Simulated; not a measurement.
Start of a relaxation of PtS2 on PtS2 on PtS2 on PtS2 on PtS2 on PtS2 (PtS2 octahedral (1T); facing atoms over hollows or bridges):

```
CELL_PARAMETERS angstrom
      3.54132     0.00000     0.00000
     -1.77066     3.06688     0.00000
      0.00000     0.00000    48.26000
ATOMIC_POSITIONS crystal
  S  0.66667 0.33333 0.18649
  Pt 0.00000 0.00000 0.21198
  S  0.33333 0.66667 0.23746
  S  0.00000 0.00000 0.30170
  Pt 0.66667 0.33333 0.32719
  S  0.33333 0.66667 0.35267
  S  0.66667 0.33333 0.41691
  Pt 0.00000 0.00000 0.44240
  S  0.33333 0.66667 0.46788
  S  0.00000 0.00000 0.53212
  Pt 0.66667 0.33333 0.55760
  S  0.33333 0.66667 0.58309
  S  0.66667 0.33333 0.64733
  Pt 0.00000 0.00000 0.67281
  S  0.33333 0.66667 0.69830
  S  0.00000 0.00000 0.76254
  Pt 0.66667 0.33333 0.78802
  S  0.33333 0.66667 0.81351
```

Calculation: PBE+D3(BJ) (plane waves to 420 eV, PAW). Scalar-relativistic, without spin–orbit coupling. Its k-point mesh 9×9×1, Fermi–Dirac width 0.01 eV. A dipole correction is on.

Held fixed: the whole cell; free forces relaxed under 0.012 eV/Å.

Task: What does it relax into, and how much energy is released?

Result: The energy falls by 0.196 eV, and the end has space group P3m1, which the start had and the run cannot lower; the largest move of an atom within the cell is 1.101 Å (S3).

```
CELL_PARAMETERS angstrom
      3.54132     0.00000     0.00000
     -1.77066     3.06688     0.00000
      0.00000     0.00000    48.26000
ATOMIC_POSITIONS crystal
  S  0.66667 0.33333 0.20890
  Pt 0.00000 0.00000 0.23469
  S  0.33333 0.66667 0.26027
  S  0.00000 0.00000 0.31543
  Pt 0.66667 0.33333 0.34093
  S  0.33333 0.66667 0.36658
  S  0.66667 0.33333 0.42147
  Pt 0.00000 0.00000 0.44696
  S  0.33333 0.66667 0.47262
  S  0.00000 0.00000 0.52745
  Pt 0.66667 0.33333 0.55295
  S  0.33333 0.66667 0.57860
  S  0.66667 0.33333 0.63348
  Pt 0.00000 0.00000 0.65897
  S  0.33333 0.66667 0.68464
  S  0.00000 0.00000 0.73977
  Pt 0.66667 0.33333 0.76523
  S  0.33333 0.66667 0.79105
```
